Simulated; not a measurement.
Checking a run of the unnamed code on Y3Si3Ni (P1, 7 atoms in the cell). The aim is a self-consistent single point with DFT, PBEsol, plane waves, PAW files made with PBE.

Cell that was meant: a = 9.1686 Å, b = 9.1686 Å, c = 9.1686 Å, α = 155.39°, β = 153.88°, γ = 36.20°.

Part of the input:

Unnamed-code input:
```yaml
    - { symbol: Si, position: [0.440708, 0.440791, -0.000009] }
    - { symbol: Ni, position: [0.573371, 0.573411, 0.008728] }
basis:
  ecutwfc: 105.0
kpoints:
  mp_grid: { grid: [5, 5, 7] }
hamiltonian:
```

The program printed (abridged):

```
   [... lines left out ...]
PAW frozen core: Ni, regenerated for the run's functional, and the local potential with it
Initial density: superposition of atomic densities (chi_scale 0.1, normalization cell, long waves kept (reshape's long-wave potential 0.24 eV rms))
Initial wavefunctions: pseudopotential atomic-orbital guess
Eigensolver: davidson
Functional: x = pbesol(κ = 0.804, μ = 0.12345679012345678), c = pbesol(β = 0.046)
SCF iter   1: F=—  HF=-18909.426943 eV  |F-HF|=—  |Δ(HF+E_count)|=         —  Δρ=8.50e-1  dr2=1.03e3  ethr=3.10e-3  ⟨swp⟩=7.4  Hψ=14360  notcnv=0
all-band conjugate gradients solve this SCF's bands
preconditioner: auto → LDOS
SCF iter   2: F=—  HF=-18717.840908 eV  |F-HF|=—  |Δ(HF+E_count)|=    1.92e2  Δρ=4.70e-1  dr2=6.83e2  ethr=3.10e-3  ⟨swp⟩=15.8  Hψ=43897  notcnv=0  defer=217
   [... lines left out ...]
SCF iter  18: F=—  HF=-18490.226820 eV  |F-HF|=—  |Δ(HF+E_count)|=   8.63e-7  Δρ=2.73e-5  dr2=1.06e-6  ethr=1.53e-8  ⟨swp⟩=1.2  Hψ=3349  notcnv=0  defer=121
SCF iter  19: F=—  HF=-18490.226820 eV  |F-HF|=—  |Δ(HF+E_count)|=   7.35e-8  Δρ=1.10e-5  dr2=1.42e-7  ethr=1.69e-9  ⟨swp⟩=1.9  Hψ=3713  notcnv=0  defer=121
SCF iter  20: F=-18490.226820 eV  HF=-18490.226820 eV  |F-HF|=2.76e-9  |Δ(HF+E_count)|=   6.01e-9  Δρ=3.30e-6  dr2=1.19e-8  ethr=1.59e-10  ⟨swp⟩=16.1  Hψ=18836  notcnv=0
SCF 1 converged in 20 iterations: F = -18490.226820 eV  dr2 = 1.19e-8
Free energy (F): -18490.226820 eV
Internal energy: -18490.217178 eV  (E = F + TS)
E sigma→0 (E₀):  -18490.221999 eV
Entropy (-TS):   -0.009643 eV (-1.378 meV/atom)
Fermi energy:    11.934803 eV
--- Forces (eV/Å), atoms counted from 1 ---
  atom   1  Y      0.10538210    -0.20216892    -0.95963041
  atom   2  Y     -0.13516038     0.32372301     0.01307528
  atom   3  Y      0.21828471     0.03862613     3.20231577
  atom   4  Si     0.23319455    -0.25069358     0.61577215
  atom   5  Si    -0.24986823     0.24066420    -1.21527330
  atom   6  Si    -0.18238846    -0.12384824    -0.07087643
  atom   7  Ni     0.01060767    -0.02679864    -1.58554651
--- Stress (GPa, compression-positive) ---
      -19.873061      -1.340177      -1.474136
       -1.340177     -47.270126       0.150123
       -1.474136       0.150123     -35.600003
  P = ⅓ Tr σ = -34.2477 GPa (-342.477 kbar)
  The stress holds the Pulay correction. Without it, at fixed plane waves, as pw.x and ABINIT print it: P = -1553.1802 GPa
```

Question: Is this run sound? If not, what is wrong?

Answer: The run is not sound. The fault is a basis or grid far too coarse for these potentials. Far below the cutoff that the potentials were made for, the basis cannot represent the orbitals near the nuclei, and energies, forces and above all the stress go wrong. To fix it, restore the cutoff that the potentials need and check convergence. The run converged in 20 iterations without an error; against the sound input the free energy goes up by 81.5 eV/atom, the pressure goes from -1.88 to -34.25 GPa and the largest force goes from 0.322 to 3.210 eV/Å. At a fixed set of plane waves, without the program's Pulay estimate, the pressure is -1553.18 GPa against -1.89 GPa.

An input that runs soundly differs in these lines (not the only fix; some lines may just follow from the change or write a value another way):
```diff
-  ecutwfc: 105.0
+  ecutwfc: 420.0
```

With that input, the run converged in 10 iterations: free energy E − TS (on the zero of these files) -19060.7209 eV; Fermi level (on the code's own zero) 10.84 eV; pressure -1.88 GPa; largest force (vector length) 0.322 eV/Å (DFT, PBEsol, plane waves, PAW files made with PBE).

On the sound input: the starting cell comes from a database of computed structures (which also holds hypothetical and non-ambient phases and stackings), without a prior relaxation at this level. Its atoms were displaced at random from the sites of space group no. 44. Spin polarisation is off. The unnamed code's pressure includes its estimate of the finite-basis (Pulay) stress.
